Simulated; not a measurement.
## Pressure series in Bi2Se3

Base system: Bi$_{2}$Se$_{3}$ in the Bi2Te3 type structure (space group R-3m, No. 166).

```cif
data_Bi6Se9
_chemical_formula_sum 'Bi6 Se9'
_space_group_name_H-M_alt 'R-3m :H'
_space_group_IT_number 166
_space_group_name_Hall '-R 3 2"'
_cell_length_a 4.08139
_cell_length_b 4.08139
_cell_length_c 27.66563
_cell_angle_alpha 90.000
_cell_angle_beta 90.000
_cell_angle_gamma 120.000
loop_
_atom_site_label
_atom_site_type_symbol
_atom_site_symmetry_multiplicity
_atom_site_Wyckoff_symbol
_atom_site_fract_x
_atom_site_fract_y
_atom_site_fract_z
_atom_site_occupancy
Bi1 Bi 6 c 0.00000 0.00000 0.40185 1
Se1 Se 3 a 0.00000 0.00000 0.00000 1
Se2 Se 6 c 0.00000 0.00000 0.20782 1
```
(The calculation used a cell of 5 atoms; values per cell refer to that cell.)

Cell and atoms are relaxed at each pressure.

Levels (PAW): PBEsol-D3(BJ) (420 eV, no spin-orbit coupling); r2SCAN (500 eV, scalar-relativistic without spin-orbit coupling); HSE06 (420 eV, spin-orbit coupling left out); PBEsol+SOC (420 eV, noncollinear with spin-orbit coupling).

Band gaps by level, all at the geometries relaxed with PBEsol-D3(BJ):

| case | PBEsol-D3(BJ) | r2SCAN | HSE06 | PBEsol+SOC |
|---|---|---|---|---|
| base | under 0.05 eV | 0.30 eV | 0.43 eV | 0.32 eV |
| P = 0.3 GPa | under 0.05 eV | 0.29 eV | 0.41 eV | 0.32 eV |
| P = 0.7 GPa | 0.05 eV | 0.28 eV | 0.40 eV | 0.31 eV |

Higher levels are single points at the geometry relaxed with the first level. HSE06 gaps are upper bounds (no full band path). So are the PBEsol+SOC gaps: at 0.7 GPa, for one, the band edges lie away from Γ, at points of a 9×9×9 mesh that lie on mirror planes, so the 0.01 eV change with pressure in that column may not be resolved. The PBEsol-D3(BJ) gaps are upper bounds as well, read at sampled k-points: their rise with pressure, against the fall in r2SCAN and HSE06, suggests bands already inverted at Γ. Without spin-orbit coupling such bands touch close to Γ, so the true gap in that column may be zero. Differences between runs with and without spin-orbit coupling are approximate. With Bi present, leaving out spin-orbit coupling can shift gaps and masses markedly. Each relaxation kept the symmetry of its starting cell; stability was not tested. A zero or small gap at this level can be the functional's error rather than a property of the material.
